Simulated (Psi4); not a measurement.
Psi4 1.11, WB97X/def2-svp: Bi(OH)(NMe2)2 (C[N](C)[Bi]([OH])[N](C)C), 21 atoms. The geometry is a generated start, not checked to be a minimum at this level.

- task = energy
- method = wb97x
- basis = def2-svp
- memory = 3 GB
- maxiter = 100
- keys of the molecule block = symmetry c1
- scf_type = df (default)
- e_convergence = 1e-06 (default)
- d_convergence = 1e-06 (default)
- dft_radial_points = 75 (default)
- dft_spherical_points = 302 (default)
- effective core potentials = those of the basis set, past Kr
- basis functions = 189
- grid points = 442073

```xyz
21

Bi     0.4692     0.2060     1.3357
O      2.0766     0.9452     0.2419
H      1.8909     0.8774    -0.6940
N      0.2612    -1.6056     0.1824
C      0.4258    -2.7881     0.9966
C      0.9801    -1.7196    -1.0592
H      0.0558    -3.6591     0.4486
H      1.4769    -2.9831     1.2673
H     -0.1561    -2.6860     1.9110
H      2.0717    -1.7845    -0.9199
H      0.6523    -2.6188    -1.5894
H      0.7584    -0.8585    -1.6859
N     -1.0439     1.3002     0.2757
C     -0.8091     1.6626    -1.0956
C     -1.5886     2.3964     1.0430
H     -1.7285     2.0631    -1.5327
H     -0.0224     2.4278    -1.2128
H     -0.5286     0.7707    -1.6505
H     -0.9127     3.2655     1.0980
H     -2.5244     2.7298     0.5846
H     -1.8043     2.0584     2.0550
```

With the defaults (diis = true, scf_initial_accelerator = adiis, damping_percentage = 0, diis_max_vecs = 10, soscf = false, guess = auto, which took SAD) it converges in 9 SCF iterations. One run each on 2 threads, with these changes:
- guess = core
- diis_max_vecs = 6
- soscf = true
- diis_max_vecs = 20
- damping_percentage = 60
- guess = modhuckel
- diis = false, scf_initial_accelerator = none, damping_percentage = 60
- guess = sapgau
- diis_max_vecs = 3

**Question.** Which of these changes keep the SCF from converging, or lead it to another solution?

**Answer.** No convergence: diis = false, scf_initial_accelerator = none, damping_percentage = 60 (the run ends without SCF convergence in 100 iterations). The rest reach the solution of the defaults.

| setting | SCF iterations | JK calls | end |
|---|---|---|---|
| soscf = true | 6 | 22 | same solution |
| the defaults | 9 | 10 | same solution |
| diis_max_vecs = 20 | 9 | 10 | same solution |
| diis_max_vecs = 6 | 10 | 11 | same solution |
| diis_max_vecs = 3 | 12 | 13 | same solution |
| guess = modhuckel | 13 | 42 | same solution |
| guess = sapgau | 16 | 16 | same solution |
| guess = core | 17 | 17 | same solution |
| damping_percentage = 60 | 43 | 44 | same solution |
| diis = false, scf_initial_accelerator = none, damping_percentage = 60 | 100 | 101 | no convergence |

An SOSCF iteration holds several JK calls; a Hückel guess adds calls on atoms.
